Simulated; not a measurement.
Base system: PbTiO3 in the cubic perovskite structure (space group Pm-3m, No. 221).

```xyz
5
Lattice="3.9192 0.0000 0.0000 0.0000 3.9192 0.0000 0.0000 0.0000 3.9192" Properties=species:S:1:pos:R:3 pbc="T T T"
Pb     0.0000     0.0000     0.0000
Ti     1.9596     1.9596     1.9596
O      0.0000     1.9596     1.9596
O      1.9596     1.9596     0.0000
O      1.9596     0.0000     1.9596
```

Cartesian axes are those of the cell as printed.

All numbers come from an electronic-structure code, PBEsol, PAW, cutoff 420 eV, spin-orbit coupling left out.

For the base:

| Item | Value |
|---|---|
| Pressure | 0.1 kbar |
| Hole mass | 0.22 mₑ along k, 0.74 mₑ across (at X) |

It is then changed as follows: uniaxial strain ε_zz = −0.68 %, all other strain components held at zero, atoms relaxed at fixed cell.

Q: What happens to the energy relative to the base?

A: The energy increases by 0.6 meV/atom.

Q: What happens to the pressure?

A: The pressure (mean of the normal stresses, compression positive) increases by 13.3 kbar, from 0.1 kbar to 13.4 kbar.

Q: What does the calculation give for the hole mass after the change?

A: The hole mass goes from 0.22 mₑ along k, 0.74 mₑ across (at X) to 0.22 mₑ along k, 0.73 mₑ across (at X).

Spin-orbit coupling, missing from the scalar runs, can matter with Pb. The levels and masses belong to the bands next to the band gap. Masses are band curvatures over ±0.01 Å⁻¹ around the edge. Along k means along the line from Γ to the band edge. No phonon test of stability was made. All final runs are without spin polarisation. Many cubic perovskites are stable only at high temperature; tilts and polar distortions were not tested. This is not the structure that PbTiO3 has at room temperature and ambient pressure.
